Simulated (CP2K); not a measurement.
A short convergence ladder for a (110) slab of BAs (cut from a parent of space group no. 216; 8 atoms in the cell)

```xyz
8
Lattice="4.7657 0.0000 0.0000 0.0000 3.3698 0.0000 0.0000 0.0000 19.0548" Properties=species:S:1:pos:R:3 pbc="T T T"
As     1.1914     2.5274     7.0000
As     3.5742     0.8425     8.6849
As     1.1914     2.5274    10.3699
As     3.5742     0.8425    12.0548
B      0.0000     2.5274     8.6849
B      2.3828     0.8425     7.0000
B      0.0000     2.5274    12.0548
B      2.3828     0.8425    10.3699
```

Base method: PBE, GPW, DZVP-MOLOPT-SR-GTH basis, GTH-PBE potentials (GTH_POTENTIALS) run with CP2K 2026.2.

Base settings: CUTOFF = 400 Ry; REL_CUTOFF = 50 Ry; SMEAR/METHOD = FERMI_DIRAC; ELECTRONIC_TEMPERATURE = 232.09 K; KPOINTS/SCHEME = MONKHORST-PACK 3 3 1; XC_FUNCTIONAL = PBE; As/BASIS_SET = DZVP-MOLOPT-SR-GTH-q5; As/POTENTIAL = GTH-PBE-q5; B/BASIS_SET = DZVP-MOLOPT-SR-GTH-q3; B/POTENTIAL = GTH-PBE-q3.

**The vacuum**

The mesh stays at the base's, so the ladder's end is converged at best in this setting alone.

Only quantities that move along the ladder and can be compared are tabulated; forces are left out, as grid noise moves with the cell.

| vacuum between outermost atoms (Å) | free energy less the last step's (meV/atom) |
|---|---|
| 3.0 | -23.11 |
| 4.0 | 14.06 |
| 5.0 | 3.81 |
| 6.0 | 0.81 |
| 7.0 | 0.17 |
| 8.0 | 0.02 |
| 10.0 | 0.00 |
| 12.0 | 0.00 |
| 14.0 | 0.00 |
| 17.0 | 0.00 |
| 20.0 | 0.00 |
| 25.0 | 0.00 |
| 30.0 | 0.00 |

Smallest vacuum between outermost atoms (Å) that holds the free energy within 1 meV/atom of the last step, with all finer ones: 6.0; the step before is off by 3.8 meV/atom.

On the base run: the starting cell has typed, rounded lattice constants, without a prior relaxation at this level. The slab is cut from that crystal, and its faces are unrelaxed. Its lattice was rescaled by up to half a per cent. Spin polarisation is off, though cut faces can carry moments; the slab shows no gap. Values carry the incompleteness of an atom-centred basis. In the base run, forces exceed 1 eV/Å. Without a gap this mesh is coarse (it stands for a supercell whose shortest in-plane vector is 10 Å).

Left out of this page: 1 run of the series outside the window shown, repeating another row's setting, or not comparable.
